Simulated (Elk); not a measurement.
Elk run on Sc (P-3m1, 2 atoms in the cell): self-consistent single point.

Level of theory: PBE, all-electron FP-LAPW, Elk's shipped species files, LAPW+lo basis (Elk).

```yaml
crystal:
  lattice:
    - [1.65996, -2.87514, 0.00000]
    - [1.65996, 2.87514, 0.00000]
    - [0.00000, 0.00000, 5.28581]
  atoms:
    - { symbol: Sc, position: [0.33333, 0.66667, 0.25946] }
    - { symbol: Sc, position: [0.66667, 0.33333, 0.75000] }
```

Reference input (self-consistent single point, DFT, PBE, all-electron FP-LAPW, Elk's shipped species files, LAPW+lo basis): xctype = 20; rgkmax = 8; swidth = 0.00367493 Ha; ngridk = 5 5 3; gmaxvr = 16 1/bohr; nxoapwlo = 1; maxscl = 100. This run's input differs from it in these lines:

```diff
@@ -17,2 +17,8 @@
   0.00367493
+
+epspot
+  3.7e-16
+
+epsengy
+  3.7e-14
```

Log, with long lists cut:

```
│ Self-consistent loop started │
│ Loop number : 1 │
 total energy                :     -1528.66407141
│ Loop number : 2 │
 total energy                :     -1528.69723663
RMS change in Kohn-Sham potential (target) :   0.3328720075     (  0.3700000000E-15)
Absolute change in total energy (target)   :   0.3316521479E-01 (  0.3700000000E-13)
│ Loop number : 3 │
 total energy                :     -1528.74740106
RMS change in Kohn-Sham potential (target) :   0.2835077142     (  0.3700000000E-15)
Absolute change in total energy (target)   :   0.5845573177E-01 (  0.3700000000E-13)
│ Loop number : 4 │
   [... lines left out ...]
Absolute change in total energy (target)   :   0.6714344636E-08 (  0.3700000000E-13)
│ Loop number : 98 │
 total energy                :     -1528.54207581
RMS change in Kohn-Sham potential (target) :   0.8867765029E-09 (  0.3700000000E-15)
Absolute change in total energy (target)   :   0.1311877895E-07 (  0.3700000000E-13)
│ Loop number : 99 │
 total energy                :     -1528.54207581
RMS change in Kohn-Sham potential (target) :   0.9076541280E-09 (  0.3700000000E-15)
Absolute change in total energy (target)   :   0.6563823263E-08 (  0.3700000000E-13)
│ Loop number : 100 │
Reached self-consistent loops maximum

Energies :
 Fermi                       :     0.208959733061
 total energy                :     -1528.54207581

Density of states at Fermi energy :    140.9410667
 (states/Hartree/unit cell)

Estimated indirect band gap :   0.3000448202E-02
 from k-point     11 to k-point      8
Estimated direct band gap   :   0.6653054367E-02
 at k-point     11

Charges :
 core                        :    20.00000000
 valence                     :    22.00000000
 interstitial                :    3.840095448
 muffin-tins (core leakage)
  species :    1 (Sc)
   atom    1                 :    19.07995228     (  0.3258090686E-08)
   atom    2                 :    19.07995228     (  0.3258090686E-08)
 total in muffin-tins        :    38.15990455
 total calculated charge     :    42.01146001
 total charge                :    42.00000000
 error                       :   0.1146000767E-01

│ Self-consistent loop stopped │
```

The run ended unconverged after 100 iterations, because the two thresholds were set below the numerical noise: the total energy no longer changes in its printed digits over the last loops. Sc is a metal, and the estimated band gaps in the log only reflect the coarse 5 5 3 k-mesh. 

The starting cell has typed, rounded lattice constants, without a prior relaxation at this level. Its lattice was rescaled by up to half a per cent. One atom was moved a little off its site on purpose. Values depend on the basis (sphere radii, cutoffs, local orbitals), which need not be converged.

Cost on one core of a shared machine: roughly 50 s.
